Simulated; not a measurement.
Subject: the energy of configuration A over configuration B. The value is E(A) − E(B).

Cell A: a layer of C (graphite, P6₃/mmc), 73 atoms, hexagonal cell of 14.79 Å (189.4 Å²), symmetry P2 within 0.02 Å, 3.6 Å thick under 15 Å of vacuum, in-plane vectors held at the crystal's; planes from bottom to top: NiC68N2 | C | O; added, foreign or displaced atoms, above the top plane and within the planes: Ni bound to 2 N and 2 C of the layer and to the C of a CO above it, each N bound to 2 C at 1.36–1.39 Å; spin state with PBE: no moments, k-point mesh 2×2×1.
```xyz
73
Lattice="14.7898 0.0000 0.0000 -7.3949 12.8083 0.0000 0.0000 0.0000 18.6502" Properties=species:S:1:pos:R:3 pbc="T T T"
C     -0.0308     1.4145     7.9416
C      1.2238     0.7474     8.0042
C     -1.2699     3.5526     7.8589
C     -0.0470     2.8227     7.9141
C     -2.4732     5.7000     7.8457
C     -1.2680     4.9804     7.8558
C     -3.6926     7.8566     7.9013
C     -2.4642     7.1325     7.8864
C     -4.9277     9.9957     7.9739
C     -3.6946     9.2765     7.9546
C     -6.1610    12.1184     7.9985
C     -4.9323    11.4306     8.0114
C      2.4258     1.5124     8.0685
C      3.6874     0.7956     8.1049
C      1.1657     3.5268     7.9857
N      2.3665     2.9000     8.0709
C     -0.0390     5.6898     7.9189
C      1.1691     4.9635     8.0095
C     -1.2418     7.8357     7.9363
C     -0.0142     7.1059     7.9619
C     -2.4640     9.9953     7.9854
C     -1.2420     9.2703     7.9745
C     -3.7063    12.1762     8.0513
C     -2.4673    11.4343     8.0269
C      4.9422     1.5057     8.1208
C      6.1586     0.7541     8.0326
C      5.0002     2.9300     8.1820
C      2.3947     5.6089     8.1820
C      1.2363     7.7848     8.0326
C      2.4527     7.0332     8.1208
C      0.0006     9.9623     7.9953
C      1.2383     9.2234     8.0176
C     -1.2383    12.1237     8.0176
C     -0.0006    11.3849     7.9953
C      7.4091     1.4329     7.9619
C      8.6367     0.7032     7.9363
C      6.2258     3.5754     8.0095
C      7.4339     2.8491     7.9189
N      5.0284     5.6389     8.0709
C      6.2292     5.0121     7.9857
C      3.7075     7.7433     8.1049
C      4.9691     7.0265     8.0685
C      2.4673     9.9129     8.0269
C      3.7063     9.1710     8.0513
C      1.2420    12.0769     7.9745
C      2.4640    11.3519     7.9854
C      9.8591     1.4064     7.8864
C     11.0874     0.6822     7.9013
C      8.6628     3.5585     7.8558
C      9.8681     2.8389     7.8457
C      7.4418     5.7161     7.9141
C      8.6648     4.9863     7.8589
C      6.1711     7.7915     8.0042
C      7.4257     7.1244     7.9416
C      4.9323     9.9166     8.0114
C      6.1610     9.2288     7.9985
C      3.6946    12.0707     7.9546
C      4.9277    11.3515     7.9739
C     12.3161     1.4030     7.8820
C     13.5341     0.6923     7.9217
C     11.0910     3.5608     7.8281
C     12.3140     2.8355     7.8463
C      9.8706     5.7034     7.8463
C     11.0937     4.9781     7.8281
C      8.6505     7.8466     7.9217
C      9.8686     7.1359     7.8820
C      7.3963     9.9633     7.9793
C      8.6426     9.2756     7.9588
C      6.1472    12.0716     7.9588
C      7.3935    11.3839     7.9793
Ni     3.6974     4.2694     8.4918
C      3.6974     4.2694    10.3212
O      3.6974     4.2694    11.4711
```

Cell B: a layer of C (graphite, P6₃/mmc), 73 atoms, hexagonal cell of 14.79 Å (189.4 Å²), symmetry Cm within 0.02 Å, 3.4 Å thick under 15 Å of vacuum, in-plane vectors held at the crystal's; planes from bottom to top: NiC68N2 | C | O; added, foreign or displaced atoms, above the top plane and within the planes: Ni bound to 2 N and 2 C of the layer and to the C of a CO above it, each N bound to 2 C at 1.35–1.38 Å; spin state with PBE: no moments, k-point mesh 2×2×1.
```xyz
73
Lattice="14.7898 0.0000 0.0000 -7.3949 12.8083 0.0000 0.0000 0.0000 18.6502" Properties=species:S:1:pos:R:3 pbc="T T T"
C     -0.0278     1.4045     7.9517
C      1.2264     0.7359     8.0064
C     -1.2695     3.5413     7.8753
C     -0.0483     2.8135     7.9195
C     -2.4714     5.6858     7.8733
C     -1.2644     4.9691     7.8782
C     -3.6974     7.8407     7.9219
C     -2.4666     7.1199     7.9069
C     -4.9284     9.9816     7.9853
C     -3.6974     9.2627     7.9656
C     -6.1586    12.1054     8.0020
C     -4.9281    11.4236     8.0147
C      2.4245     1.5030     8.0668
C      3.6974     0.8044     8.0815
C      1.1656     3.5120     7.9879
N      2.3538     2.8835     8.0946
C     -0.0284     5.6771     7.9279
C      1.1844     4.9534     7.9910
C     -1.2440     7.8213     7.9446
C     -0.0135     7.0951     7.9625
C     -2.4665     9.9816     7.9853
C     -1.2442     9.2581     7.9756
C     -3.6974    12.1768     8.0408
C     -2.4668    11.4236     8.0147
C      4.9704     1.5030     8.0668
C      6.1685     0.7359     8.0064
N      5.0411     2.8835     8.0946
C      2.4246     5.6030     8.1105
C      1.2346     7.7752     8.0224
C      2.4551     7.0335     8.0877
C     -0.0012     9.9493     7.9917
C      1.2357     9.2160     8.0121
C     -1.2363    12.1054     8.0020
C     -0.0006    11.3718     7.9872
C      7.4227     1.4045     7.9517
C      8.6463     0.6831     7.9358
C      6.2293     3.5120     7.9879
C      7.4432     2.8135     7.9195
C      4.9703     5.6030     8.1105
C      6.2105     4.9534     7.9910
C      3.6974     7.7612     8.0957
C      4.9398     7.0335     8.0877
C      2.4619     9.9089     8.0205
C      3.6974     9.1779     8.0499
C      1.2440    12.0605     7.9697
C      2.4639    11.3437     7.9836
C      9.8645     1.3921     7.8995
C     11.0923     0.6710     7.9144
C      8.6644     3.5413     7.8753
C      9.8696     2.8251     7.8676
C      7.4233     5.6771     7.9279
C      8.6593     4.9691     7.8782
C      6.1602     7.7752     8.0224
C      7.4084     7.0951     7.9625
C      4.9330     9.9089     8.0205
C      6.1592     9.2160     8.0121
C      3.6974    12.0603     7.9614
C      4.9310    11.3437     7.9836
C     12.3201     1.3921     7.8995
C     13.5383     0.6831     7.9358
C     11.0923     3.5486     7.8549
C     12.3151     2.8251     7.8676
C      9.8663     5.6858     7.8733
C     11.0923     4.9646     7.8575
C      8.6389     7.8213     7.9446
C      9.8615     7.1199     7.9069
C      7.3961     9.9493     7.9917
C      8.6391     9.2581     7.9756
C      6.1509    12.0605     7.9697
C      7.3955    11.3718     7.9872
Ni     3.6974     4.2828     8.4382
C      3.6974     4.4389    10.3272
O      3.6974     5.0854    11.2812
```

Computed with an electronic-structure code (plane waves, PAW), its PAW set soft_1, cutoff 420 eV, 500 eV for r2SCAN. The structures are at rest with PBE+D3(BJ), within the held lattices; other levels are single points on them. Neutral cells; Fermi-Dirac smearing of at most 0.05 eV in the solids, energies taken to zero width. The lattices are those relaxed with PBE+D3(BJ), so at other levels the solids can be strained, which adds to the spread. Larger cells are relaxed from a start prepared with the learned potential CHGNet, on a coarser mesh till forces fall under 0.03 eV/Å, which some starts already meet. A dispersion term (D3(BJ), or D4 for r2SCAN) was computed beside these levels and is taken off wherever the name lacks it. Space groups of crystals are read within 0.01 Å. Static lattices, no vibrational contributions. No structure search was made; lower ones may exist. The d electrons get no Hubbard U. No correction for cell size. Cell A has symmetry P2 within 0.02 Å and got no random move, so less symmetric positions, which may lie lower, weren't tried. The two-fold axis of cell A holds its CO upright, while the CO of cell B is free to tilt and does, so part of the difference may come from this and not from the places of the N atoms. Both cells were started without moments, and no magnetic state was tried. Cell B has symmetry Cm within 0.02 Å and got no random move, so less symmetric positions, which may lie lower, weren't tried.

Problem. Give the value at the level r2SCAN.

Solution. 0.42 eV for A less B, so B lies lower.

Problem. How does the value move with the functional?

Solution. 
```tsv
Functional	value (eV)	less r2SCAN
PBE	0.37	-0.05
PBE+D3(BJ)	0.38	-0.04
r2SCAN+D4	0.42	0.00
```

The levels shown span only 0.05 eV, too little to tell them apart.

The program is a code for electronic structure.
